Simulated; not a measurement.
A structure of (PbTe)6/(SnTe)6 rock salt (001) superlattice on PbTe -1.0% off equilibrium:

```
CELL_PARAMETERS angstrom
      4.59884     0.00000     0.00000
      0.00000     4.59884     0.00000
      0.00000     0.00000    38.92206
ATOMIC_POSITIONS crystal
  Pb 0.00000 0.00000 0.00000
  Te 0.50000 0.50000 0.00000
  Pb 0.50000 0.50000 0.08497
  Te 0.00000 0.00000 0.08497
  Pb 0.00000 0.00000 0.16995
  Te 0.50000 0.50000 0.16995
  Pb 0.50000 0.50000 0.25492
  Te 0.00000 0.00000 0.25492
  Pb 0.00000 0.00000 0.33989
  Te 0.50000 0.50000 0.33989
  Pb 0.50000 0.50000 0.42487
  Te 0.00000 0.00000 0.42487
  Sn 0.00000 0.00000 0.50820
  Te 0.50000 0.50000 0.50820
  Sn 0.50000 0.50000 0.58989
  Te 0.00000 0.00000 0.58989
  Sn 0.00000 0.00000 0.67159
  Te 0.50000 0.50000 0.67159
  Sn 0.50000 0.50000 0.75328
  Te 0.00000 0.00000 0.75328
  Sn 0.00000 0.00000 0.83497
  Te 0.50000 0.50000 0.83497
  Sn 0.50000 0.50000 0.91667
  Te 0.00000 0.00000 0.91667
```

Method: PBE (plane waves to 420 eV, PAW). No spin–orbit coupling. Its k-point mesh 7×7×1, Fermi–Dirac width 0.01 eV.

### Question
What forces act on the atoms (eV/Å, in the order given), and what is the pressure?

### Answer
```tsv
atom	Fx	Fy	Fz
Pb1	0.000	0.000	0.107
Te2	0.000	0.000	-0.048
Pb3	0.000	0.000	0.024
Te4	0.000	0.000	0.018
Pb5	0.000	0.000	-0.001
Te6	0.000	0.000	-0.006
Pb7	0.000	0.000	0.001
Te8	0.000	0.000	0.006
Pb9	0.000	0.000	-0.024
Te10	0.000	0.000	-0.018
Pb11	0.000	0.000	-0.107
Te12	0.000	0.000	0.048
Sn13	0.000	0.000	-0.093
Te14	0.000	0.000	0.051
Sn15	0.000	0.000	-0.025
Te16	0.000	0.000	-0.026
Sn17	0.000	0.000	0.005
Te18	0.000	0.000	0.008
Sn19	0.000	0.000	-0.005
Te20	0.000	0.000	-0.008
Sn21	0.000	0.000	0.025
Te22	0.000	0.000	0.026
Sn23	0.000	0.000	0.093
Te24	0.000	0.000	-0.051
```

Pressure: -0.09 GPa.
